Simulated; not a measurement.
## Response to strain in LiCl

The reference is LiCl in the rock salt structure (space group Fm-3m, No. 225; a = 5.0642 Å). Axes: x, y, z lie along the cube axes.

Strains are applied to the cell and any free atomic positions relax; under biaxial strain the out-of-plane vector relaxes too.

All numbers come from PBEsol, PAW, 420 eV (scalar-relativistic without spin-orbit coupling).

Notes on the quantities. energy relative to the base: free energy F; in-plane stress: mean in-plane stress (compression positive).

```json
[
 {"case": "base", "energy relative to the base": "0 meV/atom", "band gap": "6.35 eV", "gap character": "direct at Γ", "in-plane stress": "–"},
 {"case": "biaxial strain −2.50 %, plane normal [111], relaxed out of plane", "energy relative to the base": "+5.3 meV/atom", "band gap": "6.44 eV", "gap character": "indirect, Γ → L", "in-plane stress": "+2.2 GPa"},
 {"case": "biaxial strain −2.08 %, plane normal [111], relaxed out of plane", "energy relative to the base": "+3.6 meV/atom", "band gap": "6.46 eV", "gap character": "direct at Γ", "in-plane stress": "+1.8 GPa"},
 {"case": "biaxial strain −1.67 %, plane normal [111], relaxed out of plane", "energy relative to the base": "…", "band gap": "6.44 eV", "gap character": "direct at Γ", "in-plane stress": "…"},
 {"case": "biaxial strain −1.25 %, plane normal [111], relaxed out of plane", "energy relative to the base": "+1.3 meV/atom", "band gap": "6.42 eV", "gap character": "direct at Γ", "in-plane stress": "+1.0 GPa"},
 {"case": "biaxial strain −0.83 %, plane normal [111], relaxed out of plane", "energy relative to the base": "…", "band gap": "6.39 eV", "gap character": "direct at Γ", "in-plane stress": "+0.7 GPa"},
 {"case": "biaxial strain +1.25 %, plane normal [111], relaxed out of plane", "energy relative to the base": "+1.2 meV/atom", "band gap": "…", "gap character": "direct at Γ", "in-plane stress": "-0.9 GPa"},
 {"case": "biaxial strain +1.67 %, plane normal [111], relaxed out of plane", "energy relative to the base": "+2.1 meV/atom", "band gap": "6.10 eV", "gap character": "direct at Γ", "in-plane stress": "-1.2 GPa"},
 {"case": "biaxial strain +2.08 %, plane normal [111], relaxed out of plane", "energy relative to the base": "+3.2 meV/atom", "band gap": "6.04 eV", "gap character": "direct at Γ", "in-plane stress": "-1.5 GPa"},
 {"case": "biaxial strain +2.50 %, plane normal [111], relaxed out of plane", "energy relative to the base": "+4.6 meV/atom", "band gap": "5.98 eV", "gap character": "direct at Γ", "in-plane stress": "-1.7 GPa"}
]
```

**Question.** Some entries are withheld; estimate them.

**Answer.** 
- biaxial strain −1.67 %, plane normal [111], relaxed out of plane, energy relative to the base: +2.3 meV/atom
- biaxial strain −1.67 %, plane normal [111], relaxed out of plane, in-plane stress: +1.4 GPa
- biaxial strain −0.83 %, plane normal [111], relaxed out of plane, energy relative to the base: +0.6 meV/atom
- biaxial strain +1.25 %, plane normal [111], relaxed out of plane, band gap: 6.16 eV

Whether these cells are dynamically stable was not tested. k-point labels follow each cell's own Brillouin zone.
